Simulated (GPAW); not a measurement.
```yaml
crystal:
  lattice:
    - [3.80768, 0.00000, 0.00000]
    - [0.00000, 3.80768, 0.00000]
    - [0.00000, 0.00000, 5.38570]
  atoms:
    - { symbol: Mg, position: [0.51505, 0.49990, 0.50019] }
    - { symbol: Cd, position: [0.99172, 0.99652, 0.99433] }
    - { symbol: S, position: [0.98014, 0.00256, 0.51013] }
    - { symbol: S, position: [0.51309, 0.50103, 0.99534] }
```

Method of the run: PBEsol, GPAW PAW datasets PBEsol (made by gpaw-setup) (plane waves; GPAW 25.7.0).

The set-up and first iterations of a GPAW log for MgCdS2 (P1, 4 atoms in the cell):

```
Input parameters:
  convergence: {bands: -4,
                density: 1e-05}
  kpts: [5 5 3]
  maxiter: 120
  mode: {ecut: 800,
         name: pw}
  nbands: -6
  occupations: {name: fermi-dirac,
                width: 0.0}
  symmetry: {symmorphic: False,
             tolerance: 0.0005}
  xc: PBEsol

species:
  Mg:
    name: Magnesium
    Z: 12.0
    valence: 10
    core: 2
    charge: 0.0
    file: Mg.PBEsol.gz

    # Using partial waves for Mg as LCAO basis

  Cd:
    name: Cadmium
    Z: 48.0
    valence: 12
    core: 36
    charge: 0.0
    file: Cd.PBEsol.gz

    # Using partial waves for Cd as LCAO basis

  S:
    name: Sulfur
    Z: 16.0
    valence: 6
    core: 10
    charge: 0.0
    file: S.PBEsol.gz

    # Using partial waves for S as LCAO basis

Reference energy: -179220.394341  # eV

Spin-paired calculation

Convergence criteria:
 Maximum [total energy] change in last 3 cyles: 0.0005 eV / valence electron
   [... lines left out ...]

Eigensolver

Densities:
  Coarse grid: 25*25*36 grid
  Fine grid: 50*50*72 grid
  Total Charge: 0.000000

Density mixing:
  Method: separate
  Backend: pulay
  Linear mixing parameter: 0.05
  old densities: 5
  Damping of long wavelength oscillations: 50

Hamiltonian:
  XC and Coulomb potentials evaluated on a 50*50*72 grid
  External potential:
    NoExternalPotential

XC parameters: PBEsol with 2 nearest neighbor stencil

Number of atoms: 4
Number of atomic orbitals: 25
Number of bands in calculation: 23
Number of valence electrons: 34
Bands to converge: 19

Density initialized from atomic densities
  23 bands from LCAO basis set

Atomic positions and initial magnetic moments

Positions:
   0 Mg     1.961138    1.903448    2.693889    ( 0.0000,  0.0000,  0.0000)
   1 Cd    -0.031512   -0.013270   -0.030515    ( 0.0000,  0.0000,  0.0000)
   2 S     -0.075624    0.009740    2.747423    ( 0.0000,  0.0000,  0.0000)
   3 S      1.953683    1.907762   -0.025097    ( 0.0000,  0.0000,  0.0000)

Unit cell:
           periodic     x           y           z      points  spacing
  1. axis:    yes    3.807680    0.000000    0.000000    25     0.1523
  2. axis:    yes    0.000000    3.807680    0.000000    25     0.1523
  3. axis:    yes    0.000000    0.000000    5.385700    36     0.1496

  Lengths:   3.807680   3.807680   5.385700
  Angles:   90.000000  90.000000  90.000000

Effective grid spacing dv^(1/3) = 0.1514
     iter     time        total  log10-change:
                         energy   eigst   dens
iter:   1 --:--:--   -16.739395   +0.34
iter:   2 --:--:--   -16.576358   -0.58  -1.14
iter:   3 --:--:--   -15.863098   -0.90  -1.18
iter:   4 --:--:--   -15.863979   -1.75  -1.56
iter:   5 --:--:--   -15.924716   -1.90  -1.60
iter:   6 --:--:--   -15.851186   -2.24  -1.98
iter:   7 --:--:--   -15.848420   -3.40  -2.60
iter:   8 --:--:--   -15.848106c  -3.94  -2.78
iter:   9 --:--:--   -15.848210c  -4.73  -3.14
iter:  10 --:--:--   -15.848033c  -4.71  -3.11
iter:  11 --:--:--   -15.848043c  -6.03  -3.64
iter:  12 --:--:--   -15.848044c  -6.28  -3.70
iter:  13 --:--:--   -15.848024c  -6.14  -3.78
iter:  14 --:--:--   -15.848020c  -6.86  -3.84
iter:  15 --:--:--   -15.848016c  -6.58  -3.92
iter:  16 --:--:--   -15.848017c  -6.31  -3.99
iter:  17 --:--:--   -15.848016c  -7.52c -4.20
iter:  18 --:--:--   -15.848015c  -6.58  -4.23
```

### Question
Will this run converge, and how will it end?

### Answer
The run converged in 28 iterations. Its thresholds were met; that alone does not show that basis and mesh suffice. It ends on: free energy E − TS (from the program's reference atoms) -15.8480 eV; top of the valence band (on the code's own zero) 5.04 eV; gap on the k-point mesh 0.76 eV; pressure -2.70 GPa; largest force (vector length) 0.530 eV/Å. The log goes on:

```
iter:  19 --:--:--   -15.848015c  -7.79c -4.39
iter:  20 --:--:--   -15.848016c  -8.06c -4.46
iter:  21 --:--:--   -15.848016c  -8.38c -4.50
iter:  22 --:--:--   -15.848016c  -8.33c -4.53
iter:  23 --:--:--   -15.848015c  -8.20c -4.67
iter:  24 --:--:--   -15.848015c  -7.82c -4.74
iter:  25 --:--:--   -15.848015c  -8.63c -4.83
iter:  26 --:--:--   -15.848015c  -9.46c -4.88
iter:  27 --:--:--   -15.848015c  -8.74c -4.99
iter:  28 --:--:--   -15.848015c -10.07c -5.37c
Converged after 28 iterations.

Dipole moment: (3.774102, -0.093936, 2.471151) |e|*Ang

Energy contributions relative to reference atoms: (reference = -179220.394341)

Kinetic:        +20.262042
Potential:      -17.767350
External:        +0.000000
XC:             -18.563018
Entropy (-ST):   +0.000000
Local:           +0.220311
SIC:             +0.000000
--------------------------
Free energy:    -15.848015
Extrapolated:   -15.848015

Showing only first 2 kpts
 Kpt  Band  Eigenvalues  Occupancy
  0    15      4.46825    2.00000
  0    16      4.48895    2.00000
  0    17      5.80051    0.00000
  0    18      7.32168    0.00000

  1    15      4.10228    2.00000
  1    16      4.11804    2.00000
  1    17      7.33968    0.00000
  1    18      8.93520    0.00000

Fermi level: 5.42256

Gap: 0.756 eV
Transition (v -> c):
  (s=0, k=30, n=16, [0.40, 0.00, 0.00]) -> (s=0, k=0, n=17, [0.00, 0.00, 0.00])
Direct/indirect transitions are different
Direct gap: 1.312 eV
Transition at: (s=0, k=0, n=16, [0.00, 0.00, 0.00])
Energy (eV): -15.848015

Forces in eV/Ang:
  0 Mg   -0.18898    0.01267   -0.04169
  1 Cd    0.22444    0.03894    0.24043
  2 S     0.29986   -0.01557   -0.43639
  3 S    -0.33615   -0.03608    0.23713

Stress tensor:
     0.017220    -0.000170     0.000678
    -0.000170     0.016247     0.000079
     0.000678     0.000079     0.017104
Stress (GPa, Voigt): [ 2.7589  2.6031  2.7404  0.0127  0.1087 -0.0272]
```

For comparison: a first run was changed to give this one (atoms moved at random), and from it to this one the free energy goes up by 11.7 meV/atom, the pressure goes from -3.25 to -2.70 GPa, the largest force goes from 0.000 to 0.530 eV/Å and the gap on the mesh goes from 0.700 to 0.756 eV.

The starting cell comes from a database of computed structures (which also holds hypothetical and non-ambient phases and stackings), without a prior relaxation at this level. For this run, on top of that: atoms moved at random.

The run was DFT PBEsol, plane waves, GPAW PAW datasets PBEsol (made by gpaw-setup). Main settings of its input:

* **mode**: pw
* **ecut**: 800 eV
* **xc**: PBEsol
* **kpts**: 5 5 3
* **mesh shift (steps)**: 0 0 0
* **occupations.name**: fermi-dirac
* **occupations.width**: 0 eV
* **nbands**: -6
* **convergence.density**: 1e-05 e/electron
* **convergence.bands**: -4
* **symmetry.symmorphic**: false
* **symmetry.tolerance**: 0.0005
